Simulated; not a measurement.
SrZn₂As₂ (P-3m1, No. 164, 5 atoms in the cell; start mp-7770) was calculated with PBEsol (PAW).

Run with plane-wave cutoff 500 eV, 12×12×6 k mesh (along the axes of the cell as run), Fermi–Dirac smearing 0.05 eV, scalar-relativistic PAW data made under PBE.

Cell (relaxed at this level):

Space group P-3m1 (No. 164); a = 4.183 Å, b = 4.183 Å, c = 7.184 Å, α = 90.00°, β = 90.00°, γ = 120.00°

| atom | site | symmetry | x | y | z |
|---|---|---|---|---|---|
| Sr | 1a | -3m. | 0.0000 | 0.0000 | 0.0000 |
| Zn | 2d | 3m. | 0.6667 | 0.3333 | 0.3710 |
| As | 2d | 3m. | 0.3333 | 0.6667 | 0.2703 |

Estimate the band gap that the calculation returns.


band gap: 0.33 eV (on the SCF k mesh)

Note: the relaxation could not lower the start's symmetry, so the cell can be a saddle point above a distorted one.

Spin–orbit coupling is not included.

A start named mp-… is a Materials Project structure, which need not be a measured phase.
